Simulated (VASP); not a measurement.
CaF2: energy against strain

CaF2 (fluorite, Fm-3m, 13.987 Å³/atom and stress up to 0.12 GPa in the relaxed cell, cube axes along x, y and z) under an equal strain ε along x and y, with z held. PBE in VASP (plane waves, PAW), 600 eV, 10×10×10 Γ-centred mesh, Gaussian smearing 0.05 eV; ions are relaxed, or left where forces stay under 0.02 eV/Å, within the symmetry of each cell.

Here s stands for strain and y for E less E0.

| strain (%) | E less E0 (meV/atom) |
|---|---|
| -3.00 | ? |
| -1.50 | 4.76 |
| -1.00 | 2.27 |
| -0.50 | 0.69 |
| 0.00 | 0.00 |
| 0.50 | 0.16 |
| 1.00 | 1.13 |
| 1.50 | 2.89 |

Taking a parabola for y over the 7 complete rows: Least squares gives y = 0.000 - 0.6014·s + 1.7000·s². Residuals (row less fit): 0.033, -0.031, -0.036, 0.000, 0.036, 0.031, -0.033; standard error 0.041 (degrees of freedom: 4). Twice the quadratic coefficient over the volume, 2 × 1.7000 meV × 10⁴ × 0.1602 / 13.987 Å³, is the elastic constants 2(C11 + C12) = 389 ± 4 GPa (± standard error of the fit, which holds the terms cut off).

Task: Predict the withheld y at s = -3.00 from the fit, and compare with the calculation.

Result: y = 0.000 - 0.6014 × (-3.0) + 1.7000 × (-3.0)² = 17.104 meV/atom. The calculation gives 18.06 meV/atom, 0.956 meV/atom above the prediction (5.3 % of the range of y in the table). The row lies outside the fitted rows, so this is an extrapolation. From the scatter of the fitted rows alone, a prediction at this place has a standard error of 0.156 meV/atom, so the miss is 6.1 times that.

A polynomial of degree 3 through the 12 other runs of the series gives 18.04 there, so most of the miss is curvature that the fit leaves out. Rows are the converged runs of the series near zero and its far end, less any whose ions stayed unrelaxed beside relaxed ones; series whose fitted rows scatter by over a few per cent of the range, as at a crossing or softening among them, aren't shown in this form. Most that stay on the fit to the last digits aren't either.
